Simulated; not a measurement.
Consider AlAs in the zinc blende structure (space group F-43m, No. 216; a = 5.7284 Å).

The other end (x = 1) is InAs in the zinc blende structure (space group F-43m, No. 216): 29.59 Å³/atom, gap zero.

The values are results of PBE, PAW, 420 eV (no spin-orbit coupling), not measurements.

Base values:

The valence-band top at Γ is 0.00, 0.00, 0.00 eV and the band gap is 1.50 eV. The volume per atom comes out as 23.50 Å³.

Perturbation: In replaces 50.0 % of the Al, ordered in a cell of 8 atoms (starting symmetry Cm) and fully relaxed.

Starting cell:

```
CELL_PARAMETERS angstrom
      0.00000    -2.98308    -2.98308
     -2.98308    -2.98308     5.96616
     -5.96616     2.98308    -2.98308
ATOMIC_POSITIONS crystal
  As 0.31250 0.62500 0.43750
  As 0.81250 0.62500 0.93750
  As 0.06250 0.12500 0.68750
  As 0.56250 0.12500 0.18750
  In 0.00000 0.00000 0.00000
  Al 0.50000 0.00000 0.50000
  In 0.75000 0.50000 0.25000
  Al 0.25000 0.50000 0.75000
```

### Question
What does the calculation give for the valence-band top at Γ after the change?

### Answer
The valence-band top at Γ (three highest levels, from the VBM) changes from 0.00, 0.00, 0.00 eV to 0.00, -0.10, -0.16 eV.

### Question
Estimate the effect on the band gap.

### Answer
The band gap falls by 1.02 eV, from 1.50 eV to 0.48 eV.

### Question
Estimate the effect on the mixing energy.

### Answer
The mixing energy is +0.01 eV/atom (to 0.01 eV only: unlike meshes or grids).

### Question
Estimate the effect on the mean first-shell distances.

### Answer
The mean first-shell distances amounts to Al–As 2.496 Å (end compound 2.480 Å), In–As 2.660 Å (end compound 2.679 Å).

### Question
What does the calculation give for the volume per atom after the change?

### Answer
The volume per atom grows by 2.79 Å³, from 23.50 Å³ to 26.29 Å³.

These are small ordered cells, not random alloys; other orderings at the same x differ. No phonon test of stability was made. All final runs are without spin polarisation. A zero or small gap of InAs can be the functional's error rather than a property of the material.
